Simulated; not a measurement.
# GaN: pressure series

Consider GaN in the rock salt structure (space group Fm-3m, No. 225; a model cell).

```yaml
crystal:
  lattice:
    - [0.00000, 2.10974, 2.10974]
    - [2.10974, 0.00000, 2.10974]
    - [2.10974, 2.10974, 0.00000]
  atoms:
    - { symbol: Ga, position: [0.50000, 0.50000, 0.50000] }
    - { symbol: N, position: [0.00000, 0.00000, 0.00000] }
```

Cell and atoms are relaxed at each pressure.

Levels (PAW): PBEsol (420 eV, no spin-orbit coupling); HSE06 (420 eV, scalar-relativistic without spin-orbit coupling).

Band gaps by level, all at the geometries relaxed with PBEsol:

```json
[
 {"case": "base", "PBEsol": "0.54 eV", "HSE06": "1.89 eV"},
 {"case": "pressure −2 GPa", "PBEsol": "0.49 eV", "HSE06": "1.82 eV"},
 {"case": "pressure −1 GPa", "PBEsol": "0.51 eV", "HSE06": "1.85 eV"},
 {"case": "pressure 0.3 GPa", "PBEsol": "0.55 eV", "HSE06": "1.90 eV"},
 {"case": "pressure 0.7 GPa", "PBEsol": "0.56 eV", "HSE06": "1.91 eV"},
 {"case": "pressure 1.5 GPa", "PBEsol": "0.58 eV", "HSE06": "1.93 eV"},
 {"case": "pressure 3 GPa", "PBEsol": "0.62 eV", "HSE06": "1.98 eV"},
 {"case": "pressure 7.5 GPa", "PBEsol": "0.73 eV", "HSE06": "2.12 eV"}
]
```

Single points use the geometry relaxed with PBEsol. HSE06 gaps are upper bounds (no full band path). Load acts through the strain it causes; cell and atoms are relaxed under it. No phonon test of stability was made. Competing high-pressure phases were not computed. The base started in Pnma and relaxed to Fm-3m at this level. This is not the structure that GaN has at room temperature and ambient pressure.
